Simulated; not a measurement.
Here is the system:

```xyz
4
Lattice="3.7822 0.0000 0.0125 -1.8911 3.2755 -0.0062 0.0205 0.0000 6.2077" Properties=species:S:1:pos:R:3 pbc="T T T"
Zn    -0.0020     2.1836     0.0025
Zn     1.8993     1.0919     3.1126
S      0.0097     2.1837     2.3253
S      1.9110     1.0918     5.4354
```

No spin polarisation.

Level of theory: PBEsol (PAW, spin-orbit coupling left out). Settings: 10×10×6 k-points, 0.05 eV Fermi–Dirac smearing.

What valence-band top at Γ (three highest levels, from the VBM) does the calculation give?

0.00, 0.00, -0.09 eV.

What gap character does the calculation give?

Direct at Γ.

Estimate the stress (xx, yy, zz, yz, xz, xy; compression positive).

(0.00, 0.00, 0.00, 0.00, -0.19, 0.00) GPa.

Predict the electron mass.

0.16 mₑ along z, 0.18 mₑ across (at Γ).

The cells carry an imposed strain or load. Masses are band curvatures over ±0.01 Å⁻¹ around the edge. No phonon test of stability was made. The cell was made from ZnS in the wurtzite structure (space group P6_3mc, No. 186) by this change: tensor shear ε_xz = +0.33 %.
